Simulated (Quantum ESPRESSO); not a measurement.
Quantum ESPRESSO is run on ZrSe2 (P-3m1, 3 atoms in the cell), and the run fails. The aim is a self-consistent single point with DFT, PBE, plane waves, GBRV 1.5 ultrasoft (PBE) pseudopotentials.

Input:

```fortran
&CONTROL
  calculation = 'scf',
  prefix = 'pwscf',
  outdir = './out',
  pseudo_dir = './',
  tprnfor = .true.,
  tstress = .true.,
/
&SYSTEM
  ibrav = 0,
  nat = 3,
  ntyp = 2,
  ecutwfc = 40,
  ecutrho = 320,
  occupations = 'smearing',
  smearing = 'fd',
  degauss = 0.0036749,
  input_dft = 'tb09',
/
&ELECTRONS
  conv_thr = 1.0d-10,
  mixing_beta = 0.7,
/
ATOMIC_SPECIES
Zr    91.2240  zr_pbe_v1.uspp.F.UPF
Se    78.9710  se_pbe_v1.uspp.F.UPF
ATOMIC_POSITIONS {crystal}
Zr    0.000000000    0.000000000    0.000000000
Se    0.666666667    0.333333333    0.755880000
Se    0.333333333    0.666666667    0.244120000
K_POINTS {automatic}
8 8 4  0 0 0
CELL_PARAMETERS {bohr}
   7.314382160     0.000000000     0.000000000
  -3.657191080     6.334440764     0.000000000
   0.000000000     0.000000000    12.282745489
```

Log, with long lists cut:

```
 %%%%%%%%%%%%%%%%%%%%%%%%%%%%%%%%%%%%%%%%%%%%%%%%%%%%%%%%%%%%%%%%%%%%%%%%%%%%%%
     Error in routine set_dft_from_name (2):
     libxc needed for this functional
 %%%%%%%%%%%%%%%%%%%%%%%%%%%%%%%%%%%%%%%%%%%%%%%%%%%%%%%%%%%%%%%%%%%%%%%%%%%%%%

     stopping ...
```

Question: Read the log: what does the program object to, and what is the fix?

Answer: The fault is a functional that needs a library missing from this build. The functional is available through Libxc alone, and this build has none. To fix it, remove `input_dft`, so that the code takes the intended PBE, which is built in, from the pseudopotential files. A build with Libxc would only get past this message, and would still ask for TB09 instead of PBE. The program stopped before any SCF iteration.

An input that runs soundly differs in these lines (not the only fix; some lines may just follow from the change or write a value another way):
```diff
-  input_dft = 'tb09',
```

With that input, the run converged in 12 iterations: free energy E − TS -2539.5655 eV; top of the valence band (on the code's own zero) 6.13 eV; gap on the k-point mesh 0.51 eV; pressure -2.68 GPa; largest force (vector length) 0.348 eV/Å (DFT, PBE, plane waves, GBRV 1.5 ultrasoft (PBE) pseudopotentials).

On the sound input: the starting cell comes from a database of computed structures (which also holds hypothetical and non-ambient phases and stackings), without a prior relaxation at this level. Its lattice was rescaled by a random factor within 2.5 % of one.
